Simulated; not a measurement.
Take BaF₂ (space group P6_3/mmc, No. 194; a = 4.358 Å, c = 5.996 Å; a cell from a computed database, its experimental status unchecked) as the base.

Levels (PAW): PBEsol (420 eV, no spin-orbit coupling); r2SCAN (500 eV, no SOC); HSE06 (420 eV, spin-orbit coupling left out).

One geometry, relaxed with PBEsol, under each level:

```tsv
level	band gap	lowest conduction level above the VBM at special points	pressure
PBEsol	5.98 eV	K 5.98 eV; Γ 6.28 eV; M 7.10 eV; L 7.56 eV	0.00 GPa
r2SCAN	6.78 eV	K 6.78 eV; Γ 7.31 eV; M 7.91 eV; L 8.39 eV	1.96 GPa
HSE06	8.12 eV	K 8.12 eV; Γ 8.52 eV; M 9.27 eV	–
```

Single points use the geometry relaxed with PBEsol. Their cutoffs differ, which shifts pressures a little. HSE06 gaps are upper bounds (no full band path). No phonon test of stability was made.
